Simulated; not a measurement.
Defect: interstitial H in K2GeF6 (P-3m1), charge state +1. All values below come from PBE, PAW (plane waves to 420 eV).

Cell of 72 host sites held at the relaxed PBE lattice; the Γ point alone; Fermi-Dirac width 0.01 eV, spin-restricted; finite-size errors left in. No zero-point or tunnelling terms. The charge state is imposed; whether it is stable for some Fermi level was not computed. Sites that were not tried may lie lower. The start lies 0.26 eV above the lowest site run (PBE).

Barriers: single points on a 2×2×2 k-point mesh shifted by half a step along c at the bands' geometries.

Relaxed starting cell (atoms counted from 1):

```xyz
73
Lattice="11.5188 0.0000 0.0000 -5.7594 9.9756 0.0000 0.0000 0.0000 9.6100" Properties=species:S:1:pos:R:3 pbc="T T T"
K      0.1380     3.2727     3.3111
K     -0.0049     3.2858     8.2390
K     -2.9743     8.4259     3.0864
K     -2.9141     8.3091     8.4750
K      5.6764     3.2306     3.2486
K      5.7331     3.3322     8.2083
K      2.9142     8.2607     3.3672
K      2.9016     8.2969     8.2563
K      2.8722     1.6815     1.3078
K      2.8413     1.6378     6.2361
K      0.0332     6.6416     1.3841
K      0.2740     6.5212     6.3556
K      8.6431     1.6138     1.3824
K      8.6269     1.5525     6.2770
K      5.7034     6.6351     1.3762
K      5.7349     6.7281     6.2554
Ge    -0.0276     0.0008    -0.0330
Ge    -0.0287     0.0172     4.7662
Ge    -2.8857     4.9645     0.0373
Ge    -2.8025     4.9434     4.6967
Ge     5.7622    -0.0109    -0.0532
Ge     5.7426    -0.0813     4.7178
Ge     2.8824     4.9706     0.0004
Ge     2.9733     4.9356     4.7886
F      4.4127     0.6718     3.7284
F      4.4373     0.7409     8.5354
F      1.6405     5.7065     3.7905
F      1.5635     5.7378     8.5885
F     10.1806     0.7794     3.7322
F     10.1783     0.7540     8.5448
F      7.4637     5.9485     3.8995
F      7.3298     5.7428     8.6168
F     -1.5867     4.2067     1.0862
F     -1.5087     4.3544     5.7972
F     -4.4640     9.2172     1.0006
F     -4.4801     9.2353     5.8034
F      4.1993     4.2019     1.0210
F      4.2992     4.1690     5.7996
F      1.3112     9.2062     0.9806
F      1.2233     9.0957     5.7858
F      2.9437     3.4222     3.7479
F      2.8726     3.4573     8.5768
F     -0.0572     8.3868     3.7081
F     -0.0111     8.4400     8.5381
F      8.5655     3.4403     3.7616
F      8.6133     3.4449     8.6205
F      5.7332     8.4740     3.7337
F      5.7424     8.4519     8.5576
F     -0.0193     1.5172     0.9940
F     -0.0389     1.5394     5.7951
F     -2.8748     6.4969     1.0648
F     -2.5653     7.0120     5.9812
F      5.7616     1.5083     0.9785
F      5.6919     1.3728     5.8076
F      2.8833     6.4851     1.0360
F      2.9913     6.4517     5.8292
F      1.2937     0.7714     3.7351
F      1.2950     0.7533     8.5544
F     -1.5311     5.7869     3.7624
F     -1.5622     5.7033     8.6175
F      7.0625     0.6961     3.7368
F      7.0710     0.7420     8.5180
F      4.2776     5.6904     3.7417
F      4.1927     5.7348     8.5824
F      1.5662     4.2115     1.0302
F      1.6678     4.1779     5.8371
F     -1.3189     9.2141     0.9894
F     -1.4352     9.0816     5.7659
F      7.3116     4.2408     1.0873
F      7.4902     4.5123     5.9286
F      4.4263     9.2119     0.9987
F      4.4070     9.2337     5.7944
H     -2.0959     7.8905     5.7828
```
Cell charge +1.

End state 1 differs by these moves (Å; atoms that move under 0.08 Å are left out):

| atom | element | Δx | Δy | Δz |
|---|---|---|---|---|
| 1 | K | -0.08 | -0.04 | -0.06 |
| 3 | K | 0.17 | 0.00 | 0.00 |
| 5 | K | -0.08 | 0.04 | 0.06 |
| 7 | K | -0.09 | 0.00 | 0.00 |
| 12 | K | -0.27 | 0.21 | -0.10 |
| 16 | K | -0.27 | -0.21 | 0.10 |
| 18 | Ge | 0.02 | -0.10 | -0.05 |
| 20 | Ge | -0.18 | 0.00 | 0.00 |
| 22 | Ge | 0.02 | 0.10 | 0.05 |
| 24 | Ge | -0.21 | 0.00 | 0.00 |
| 25 | F | 0.03 | 0.10 | 0.01 |
| 27 | F | -0.18 | -0.02 | -0.05 |
| 29 | F | 0.01 | -0.08 | 0.00 |
| 31 | F | -0.20 | -0.16 | -0.14 |
| 34 | F | -0.24 | 0.16 | 0.13 |
| 36 | F | 0.13 | -0.15 | -0.04 |
| 38 | F | -0.23 | 0.01 | 0.04 |
| 40 | F | 0.11 | 0.14 | 0.01 |
| 41 | F | -0.15 | 0.00 | 0.00 |
| 43 | F | 0.06 | 0.09 | 0.03 |
| 45 | F | 0.13 | 0.00 | 0.00 |
| 47 | F | 0.06 | -0.09 | -0.03 |
| 50 | F | 0.08 | -0.17 | 0.01 |
| 52 | F | -0.65 | 0.00 | 0.00 |
| 54 | F | 0.08 | 0.17 | -0.01 |
| 56 | F | -0.25 | 0.00 | 0.00 |
| 57 | F | 0.03 | -0.10 | -0.01 |
| 59 | F | -0.20 | 0.16 | 0.14 |
| 61 | F | 0.01 | 0.08 | 0.00 |
| 63 | F | -0.18 | 0.02 | 0.05 |
| 66 | F | -0.23 | -0.01 | -0.04 |
| 68 | F | 0.13 | 0.15 | 0.04 |
| 70 | F | -0.24 | -0.16 | -0.13 |
| 72 | F | 0.11 | -0.14 | -0.01 |
| 73 | H | -1.59 | 0.00 | 0.00 |

Task: Estimate the forward and backward barriers to end state 1 that PBE, PAW returns for this input.

Result: forward 0.19 eV, backward 0.19 eV; at the saddle point atom 73 has neighbours F at 0.96, 2 F at 1.92 Å. The saddle point's order was not checked, and it lies on a symmetry element of the cell, where a band can be held.

End state 2 differs by these moves (Å; atoms that move under 0.08 Å are left out):

```
atom  element     Δx     Δy     Δz
----  -------  -----  -----  -----
3           K  -0.14   0.05   0.13
4           K   0.02   0.02  -0.29
11          K  -0.01  -0.03  -0.29
12          K  -0.12   0.09   0.13
19         Ge   0.00   0.00  -0.11
20         Ge  -0.14   0.08   0.18
22         Ge  -0.03   0.02   0.14
25          F  -0.02  -0.06   0.06
29          F  -0.07   0.03   0.04
31          F  -0.05  -0.10  -0.13
32          F   0.00  -0.04  -0.13
33          F   0.03   0.01  -0.13
34          F   0.06   0.09  -0.13
38          F  -0.06   0.04   0.04
40          F   0.04   0.04   0.06
43          F   0.01  -0.11   0.10
45          F   0.25   0.30  -0.12
46          F   0.05   0.01  -0.14
51          F  -0.03  -0.02  -0.11
52          F  -0.29  -0.47  -0.17
54          F   0.03   0.09   0.03
56          F  -0.08   0.03   0.01
57          F  -0.07   0.05   0.01
59          F   0.26   0.48  -0.17
60          F   0.00   0.03  -0.11
61          F  -0.07  -0.08   0.03
68          F   0.10   0.04   0.10
69          F   0.02  -0.06  -0.14
70          F  -0.14  -0.37  -0.12
73          H   1.35  -0.78  -1.99
```

Task: Give the forward and backward barriers to end state 2 at the level PBE, PAW.

Result: forward 0.66 eV, backward 0.66 eV; at the saddle point atom 73 has neighbours F at 1.15, F at 1.18; Ge at 2.09 Å. The saddle point's order was not checked.
